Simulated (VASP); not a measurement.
**BP: energy against the displacement of an atom**

BP (zinc blende, F-43m, 11.312 Å³/atom and stress up to 0.02 GPa in the relaxed cell, cube axes along x, y and z) under a displacement u of the P atom at (1.122, 1.122, 1.122) Å, one of 2 in the cell, and of all its periodic images, along (1, 1, 1). LDA in VASP (plane waves, PAW), 600 eV, 12×12×12 Γ-centred mesh, Gaussian smearing 0.05 eV; the cell and the other atoms are held.

Here u stands for displacement and y for E less E0.

```
displacement (Å)  E less E0 (meV/cell)
----------------  --------------------
-0.070                            52.5
-0.040                            16.6
-0.020                             4.1
0.000                              0.0
0.020                              3.9
0.040                             15.1
0.070                             44.6
0.180                                ?
```

Q: Using a parabola, estimate the missing y at u = 0.180 from the other rows, showing the fit.

A: Least squares gives y = 0.02 - 44.71·u + 9903.9·u². Residuals (row less fit): 0.82, -1.05, -0.78, -0.02, 0.81, 1.02, -0.82; standard error 1.09 (degrees of freedom: 4). Twice the quadratic coefficient is the force constant of this zone-centre displacement, 19.8 ± 0.4 eV/Å². At the withheld row, y = 0.02 - 44.71 × 0.18 + 9903.9 × 0.18² = 312.86 meV/cell. The calculation gives 254.3 meV/cell, 58.56 meV/cell below the prediction (23.0 % of the range of y in the table). The row lies outside the fitted rows, so this is an extrapolation. From the scatter of the fitted rows alone, a prediction at this place has a standard error of 6.80 meV/cell, so the miss is 8.6 times that.

A polynomial of degree 3 through the 12 other runs of the series gives 253.4 there, so most of the miss is curvature that the fit leaves out. This level leaves no gap over 0.05 eV at displacement 0.180 Å. Rows are the converged runs of the series near zero and its far end, less any whose ions stayed unrelaxed beside relaxed ones; series whose fitted rows scatter by over a few per cent of the range, as at a crossing or softening among them, aren't shown in this form. Most that stay on the fit to the last digits aren't either.
